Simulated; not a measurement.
A computed series for CsPbBr3: response to strain

Base system: CsPbBr$_{3}$ in the cubic perovskite structure (space group Pm-3m, No. 221; a = 6.003 Å). Axes: x, y, z lie along the cube axes.

Strains are applied to the cell and any free atomic positions relax; under biaxial strain the out-of-plane vector relaxes too.

All numbers come from PBE, no spin-orbit coupling.

Notes on the quantities. energy relative to the base: free energy F.

| biaxial strain, plane normal [001], relaxed out of plane (%) | energy relative to the base (meV/atom) |
|---|---|
| 0 | 0.0 |
| 0.6 | 0.4 |
| 1.2 | ? |
| 1.8 | 3.8 |
| 2.4 | 6.7 |
| 3 | 10.2 |

Problem. Fit ΔE = Aε² + Bε³ (ε in %) to the rows shown and predict the withheld row.

Solution. Least squares on the printed values gives A = 1.25 and B = -0.037 meV/atom (largest residual 0.0 meV/atom); this predicts 1.7 meV/atom, and the run gives 1.7 meV/atom, in agreement.

Stability against distortions was not tested. Many cubic perovskites are stable only at high temperature; tilts and polar distortions were not tested. This is not the structure that CsPbBr3 has at room temperature and ambient pressure.
